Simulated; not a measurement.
Consider the energy of the reaction as written. Reaction: cell B + 2 O (atom) → cell A + 2 O2 (gas). Negative: the products are lower in energy.

Cell A: a slab of SiO2 (quartz, P3₂21) cut along (1 0 -1 1), 96 atoms, oblique cell of 14.91 × 10.04 Å (141.0 Å²), symmetry P1 within 0.02 Å, 8.0 Å thick under 16 Å of vacuum, in-plane vectors held at the crystal's; planes from bottom to top: H8O8 | Si8O8 | Si4O12 × 2 | Si8O8 | H4O4 × 2, its two faces unlike (dipole correction applied); added, foreign or displaced atoms, below the bottom plane and within the planes: 16 times H bound to 1 O at 0.97 Å; spin state with PBE: run without spin, k-point mesh 2×3×1.
```
CELL_PARAMETERS angstrom
     14.91039     0.00000     0.00000
     -3.38280     9.45698     0.00000
      0.00000     0.00000    24.27366
ATOMIC_POSITIONS crystal
  Si 0.43657 0.16406 0.42989
  Si 0.13756 0.16149 0.46490
  Si 0.23043 0.45661 0.41214
  O  0.40476 0.25217 0.47832
  O  0.02410 0.11548 0.45227
  O  0.18982 0.33176 0.45817
  O  0.34559 0.02316 0.41564
  O  0.18336 0.07943 0.42107
  O  0.46480 0.25773 0.37361
  Si 0.11887 0.00211 0.57706
  Si 0.32373 0.00293 0.59672
  Si 0.41623 0.30264 0.54236
  O  0.08050 0.07267 0.62928
  O  0.20692 0.44822 0.59468
  O  0.36467 0.17158 0.58337
  O  0.02955 0.36473 0.55837
  O  0.36605 0.42257 0.54990
  O  0.15460 0.11751 0.52738
  Si 0.43657 0.66406 0.42989
  Si 0.13756 0.66149 0.46490
  Si 0.23043 0.95661 0.41214
  O  0.40476 0.75217 0.47832
  O  0.02410 0.61548 0.45227
  O  0.18982 0.83176 0.45817
  O  0.34559 0.52316 0.41564
  O  0.18336 0.57943 0.42107
  O  0.46480 0.75773 0.37361
  Si 0.11887 0.50211 0.57706
  Si 0.32373 0.50293 0.59672
  Si 0.41623 0.80264 0.54236
  O  0.08050 0.57267 0.62928
  O  0.20692 0.94822 0.59468
  O  0.36467 0.67158 0.58337
  O  0.02955 0.86473 0.55837
  O  0.36605 0.92257 0.54990
  O  0.15460 0.61751 0.52738
  Si 0.93657 0.16406 0.42989
  Si 0.63756 0.16149 0.46490
  Si 0.73043 0.45661 0.41214
  O  0.90476 0.25217 0.47832
  O  0.52410 0.11548 0.45227
  O  0.68982 0.33176 0.45817
  O  0.84559 0.02316 0.41564
  O  0.68336 0.07943 0.42107
  O  0.96480 0.25773 0.37361
  Si 0.61887 0.00211 0.57706
  Si 0.82373 0.00293 0.59672
  Si 0.91623 0.30264 0.54236
  O  0.58050 0.07267 0.62928
  O  0.70692 0.44822 0.59468
  O  0.86467 0.17158 0.58337
  O  0.52955 0.36473 0.55837
  O  0.86605 0.42257 0.54990
  O  0.65460 0.11751 0.52738
  Si 0.93657 0.66406 0.42989
  Si 0.63756 0.66149 0.46490
  Si 0.73043 0.95661 0.41214
  O  0.90476 0.75217 0.47832
  O  0.52410 0.61548 0.45227
  O  0.68982 0.83176 0.45817
  O  0.84559 0.52316 0.41564
  O  0.68336 0.57943 0.42107
  O  0.96480 0.75773 0.37361
  Si 0.61887 0.50211 0.57706
  Si 0.82373 0.50293 0.59672
  Si 0.91623 0.80264 0.54236
  O  0.58050 0.57267 0.62928
  O  0.70692 0.94822 0.59468
  O  0.86467 0.67158 0.58337
  O  0.52955 0.86473 0.55837
  O  0.86605 0.92257 0.54990
  O  0.65460 0.61751 0.52738
  O  0.19213 0.39243 0.35067
  H  0.22319 0.33221 0.33370
  H  0.53137 0.29977 0.36311
  O  0.35229 0.96964 0.65884
  H  0.42036 0.99381 0.66515
  H  0.11731 0.17018 0.63787
  O  0.19213 0.89243 0.35067
  H  0.22319 0.83221 0.33370
  H  0.53137 0.79977 0.36311
  O  0.35229 0.46964 0.65884
  H  0.42036 0.49381 0.66515
  H  0.11731 0.67018 0.63787
  O  0.69213 0.39243 0.35067
  H  0.72319 0.33221 0.33370
  H  0.03137 0.29977 0.36311
  O  0.85229 0.96964 0.65884
  H  0.92036 0.99381 0.66515
  H  0.61731 0.17018 0.63787
  O  0.69213 0.89243 0.35067
  H  0.72319 0.83221 0.33370
  H  0.03137 0.79977 0.36311
  O  0.85229 0.46964 0.65884
  H  0.92036 0.49381 0.66515
  H  0.61731 0.67018 0.63787
```

Cell B: a slab of SiO2 (quartz, P3₂21) cut along (1 0 -1 1), 98 atoms, oblique cell of 14.91 × 10.04 Å (141.0 Å²), symmetry P1 within 0.02 Å, 9.0 Å thick under 17 Å of vacuum, in-plane vectors held at the crystal's; planes from bottom to top: H4O4 × 2 | Si12O16 | O4 × 2 | Si12H2O20 | H6O6, its two faces unlike (dipole correction applied); added, foreign or displaced atoms, above the top plane and below the bottom plane and within the planes: four times O bound to 2 Si at 1.64 Å; two times O bound to 2 Si at 1.62 Å; 14 times H bound to 1 O at 0.97 Å; two times H bound to 1 O at 0.99 Å; O with no bond to the solid, its nearest contact O···O 2.28 Å; O with no bond to the solid, its nearest contact O···O 2.29 Å; spin state with PBE: moments up on 1 and down on 1 atoms, net moment 0.0 μB a cell, k-point mesh 2×3×1.
```yaml
crystal:
  lattice:
    - [14.91039, 0.00000, 0.00000]
    - [-3.38280, 9.45698, 0.00000]
    - [0.00000, 0.00000, 25.81307]
  atoms:
    - { symbol: Si, position: [0.42530, 0.16613, 0.40845] }
    - { symbol: Si, position: [0.12435, 0.12390, 0.43335] }
    - { symbol: Si, position: [0.22421, 0.42317, 0.38251] }
    - { symbol: O, position: [0.40812, 0.24963, 0.45946] }
    - { symbol: O, position: [0.01220, 0.10413, 0.42654] }
    - { symbol: O, position: [0.19260, 0.28385, 0.41994] }
    - { symbol: O, position: [0.33128, 0.02954, 0.39807] }
    - { symbol: O, position: [0.14595, 0.01017, 0.39397] }
    - { symbol: O, position: [0.44063, 0.26750, 0.35725] }
    - { symbol: Si, position: [0.11844, 0.00007, 0.54657] }
    - { symbol: Si, position: [0.31960, 0.99822, 0.56678] }
    - { symbol: Si, position: [0.41297, 0.29976, 0.51917] }
    - { symbol: O, position: [0.09734, 0.09316, 0.59359] }
    - { symbol: O, position: [0.20637, 0.46122, 0.55795] }
    - { symbol: O, position: [0.35582, 0.16870, 0.55680] }
    - { symbol: O, position: [0.03001, 0.37254, 0.52917] }
    - { symbol: O, position: [0.36490, 0.42251, 0.52468] }
    - { symbol: O, position: [0.14661, 0.08972, 0.49259] }
    - { symbol: Si, position: [0.42440, 0.65837, 0.40931] }
    - { symbol: Si, position: [0.12750, 0.62798, 0.42510] }
    - { symbol: Si, position: [0.22512, 0.93630, 0.37883] }
    - { symbol: O, position: [0.40269, 0.75229, 0.45596] }
    - { symbol: O, position: [0.01575, 0.61136, 0.41879] }
    - { symbol: O, position: [0.19723, 0.78282, 0.40716] }
    - { symbol: O, position: [0.33044, 0.52088, 0.39991] }
    - { symbol: O, position: [0.14620, 0.50503, 0.38924] }
    - { symbol: O, position: [0.44658, 0.74875, 0.35538] }
    - { symbol: Si, position: [0.12027, 0.51534, 0.53881] }
    - { symbol: Si, position: [0.32059, 0.50854, 0.56507] }
    - { symbol: Si, position: [0.41699, 0.80637, 0.51542] }
    - { symbol: O, position: [0.09051, 0.60960, 0.58290] }
    - { symbol: O, position: [0.20333, 0.93595, 0.56137] }
    - { symbol: O, position: [0.36961, 0.67710, 0.55554] }
    - { symbol: O, position: [0.02362, 0.86185, 0.53858] }
    - { symbol: O, position: [0.36613, 0.92559, 0.52242] }
    - { symbol: O, position: [0.15230, 0.60619, 0.48525] }
    - { symbol: Si, position: [0.92448, 0.15873, 0.40991] }
    - { symbol: Si, position: [0.62740, 0.12847, 0.42468] }
    - { symbol: Si, position: [0.72560, 0.43725, 0.37880] }
    - { symbol: O, position: [0.90271, 0.25168, 0.45687] }
    - { symbol: O, position: [0.51566, 0.11165, 0.41812] }
    - { symbol: O, position: [0.69724, 0.28320, 0.40673] }
    - { symbol: O, position: [0.83056, 0.02139, 0.40021] }
    - { symbol: O, position: [0.64640, 0.00553, 0.38896] }
    - { symbol: O, position: [0.94676, 0.25018, 0.35622] }
    - { symbol: Si, position: [0.61970, 0.01554, 0.53831] }
    - { symbol: Si, position: [0.81989, 0.00819, 0.56547] }
    - { symbol: Si, position: [0.91715, 0.30610, 0.51629] }
    - { symbol: O, position: [0.58923, 0.10890, 0.58249] }
    - { symbol: O, position: [0.70296, 0.43649, 0.56137] }
    - { symbol: O, position: [0.87005, 0.17679, 0.55647] }
    - { symbol: O, position: [0.52360, 0.36099, 0.53775] }
    - { symbol: O, position: [0.86604, 0.42506, 0.52324] }
    - { symbol: O, position: [0.65189, 0.10705, 0.48492] }
    - { symbol: Si, position: [0.92560, 0.66633, 0.40911] }
    - { symbol: Si, position: [0.62434, 0.62435, 0.43320] }
    - { symbol: Si, position: [0.72449, 0.92377, 0.38251] }
    - { symbol: O, position: [0.90845, 0.74955, 0.46021] }
    - { symbol: O, position: [0.51216, 0.60418, 0.42620] }
    - { symbol: O, position: [0.69250, 0.78442, 0.41994] }
    - { symbol: O, position: [0.83147, 0.53003, 0.39860] }
    - { symbol: O, position: [0.64627, 0.51087, 0.39386] }
    - { symbol: O, position: [0.94121, 0.76806, 0.35800] }
    - { symbol: Si, position: [0.61787, 0.49980, 0.54627] }
    - { symbol: Si, position: [0.81914, 0.49803, 0.56731] }
    - { symbol: Si, position: [0.91311, 0.79978, 0.51990] }
    - { symbol: O, position: [0.59548, 0.59177, 0.59331] }
    - { symbol: O, position: [0.70593, 0.96195, 0.55757] }
    - { symbol: O, position: [0.85616, 0.66860, 0.55754] }
    - { symbol: O, position: [0.52987, 0.87240, 0.52836] }
    - { symbol: O, position: [0.86455, 0.92200, 0.52536] }
    - { symbol: O, position: [0.64642, 0.59026, 0.49250] }
    - { symbol: O, position: [0.21837, 0.38073, 0.32125] }
    - { symbol: H, position: [0.26263, 0.33587, 0.30901] }
    - { symbol: H, position: [0.49407, 0.35566, 0.35833] }
    - { symbol: O, position: [0.34399, 0.96176, 0.62552] }
    - { symbol: H, position: [0.41039, 0.99790, 0.63582] }
    - { symbol: H, position: [0.15312, 0.16080, 0.61107] }
    - { symbol: O, position: [0.21783, 0.92102, 0.31580] }
    - { symbol: H, position: [0.25741, 0.87471, 0.29904] }
    - { symbol: H, position: [0.49979, 0.83721, 0.35574] }
    - { symbol: O, position: [0.33842, 0.47351, 0.62610] }
    - { symbol: H, position: [0.40340, 0.48509, 0.63625] }
    - { symbol: H, position: [0.12168, 0.71170, 0.58093] }
    - { symbol: O, position: [0.71922, 0.42323, 0.31572] }
    - { symbol: H, position: [0.75898, 0.37710, 0.29903] }
    - { symbol: H, position: [0.00008, 0.33853, 0.35678] }
    - { symbol: O, position: [0.83576, 0.97182, 0.62665] }
    - { symbol: H, position: [0.90025, 0.98252, 0.63746] }
    - { symbol: H, position: [0.62004, 0.21107, 0.58062] }
    - { symbol: O, position: [0.71925, 0.88135, 0.32127] }
    - { symbol: H, position: [0.76367, 0.83654, 0.30921] }
    - { symbol: H, position: [0.99475, 0.85611, 0.35918] }
    - { symbol: O, position: [0.84233, 0.46091, 0.62622] }
    - { symbol: H, position: [0.90854, 0.49713, 0.63685] }
    - { symbol: H, position: [0.65088, 0.65922, 0.61118] }
    - { symbol: O, position: [0.76477, 0.73867, 0.64740] }
    - { symbol: O, position: [0.26784, 0.24007, 0.64687] }
```

Reference: an isolated O2 molecule (triplet) in a box of 11 × 11 × 13 Å.

Reference: an isolated O atom (triplet) in a box of 11 × 11 × 12 Å.

Plane-wave PAW calculations with the program, its default PAW set, cutoff 420 eV, 500 eV for r2SCAN. The structures are at rest with PBE, within the held lattices; other levels are single points on them. HSE06 runs on coarser k-point meshes, mended by the PBE difference between the two meshes. Neutral cells; Fermi-Dirac smearing of at most 0.05 eV in the solids, energies taken to zero width. The lattices are those relaxed with PBE, so at other levels the solids can be strained, which adds to the spread. Larger cells are relaxed from a start prepared with the learned potential CHGNet, on a coarser mesh till forces fall under 0.03 eV/Å, which some starts already meet. A dispersion term (D3(BJ), or D4 for r2SCAN) was computed beside these levels and is taken off wherever the name lacks it. The PAW files were made for PBE and serve at the other functionals too. Space groups of crystals are read within 0.01 Å. No zero-point or thermal terms. No structure search was made; lower ones may exist. No search over spin orders was made beyond those shown. Values are for these cell sizes.

Estimate the value that PBE returns for this input.

-11.86 eV, for cell B + 2 O (atom) → cell A + 2 O2 (gas).

What do the other levels give, and how wide is the spread?


```json
[
 {"Functional": "r2SCAN", "value (eV)": "-10.92", "less PBE": "0.94"},
 {"Functional": "HSE06", "value (eV)": "-10.58", "less PBE": "1.28"}
]
```

The levels shown span 1.28 eV, from PBE (-11.86) to HSE06 (-10.58).
